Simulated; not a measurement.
The starting structures come from a database of crystals and need not be the phases stable at ambient conditions.

Data:

```
CELL_PARAMETERS angstrom
      5.87722     0.00000     0.00000
     -2.93861     5.08983     0.00000
      2.93861     1.69661     4.79873
ATOMIC_POSITIONS crystal
  Ge 0.75000 0.37500 0.87500
  Ge 0.25000 0.37500 0.37500
  Ge 0.75000 0.37500 0.37500
  Ge 0.25000 0.87500 0.37500
  Ge 0.00000 0.00000 0.00000
  Ge 0.50000 0.75000 0.75000
  N  0.76632 0.14948 0.61684
  N  0.26632 0.13316 0.60052
  N  0.76632 0.61684 0.61684
  N  0.26632 0.13316 0.13316
  N  0.23368 0.61684 0.61684
  N  0.73368 0.13316 0.13316
  N  0.23368 0.61684 0.14948
  N  0.73368 0.60052 0.13316
```

Space group of this cell: Fd-3m. The cell is taken as given; by PBEsol its mean pressure is -6.4 GPa.

The numbers are results of PBEsol (plane waves, PAW), not measurements.

The current runs along the normal of the first two printed vectors; no spin-orbit coupling. Scaled by the factor s: both lengths across the current (ions clamped). Meshes 8×8×8 and 6×6 across the current in all rows.

```tsv
s	mean pressure (GPa)	slowest mid-gap decay constant κ (1/Å)
0.98	2.8	?
1.00	-6.4	0.152
1.02	-13.8	0.120
```

### Question
Take the slope of the slowest mid-gap decay constant κ against ln s from the two given rows, extrapolate to s = 0.98, and say what the run there gives.

### Answer
Slope = (0.120 − 0.152) / ln 1.02 = -1.62 1/Å. The line gives 0.152 + (-1.62) × ln 0.98 = 0.185 1/Å. The run gives 0.176 1/Å, 0.009 1/Å under the line, 26 % of the predicted step.
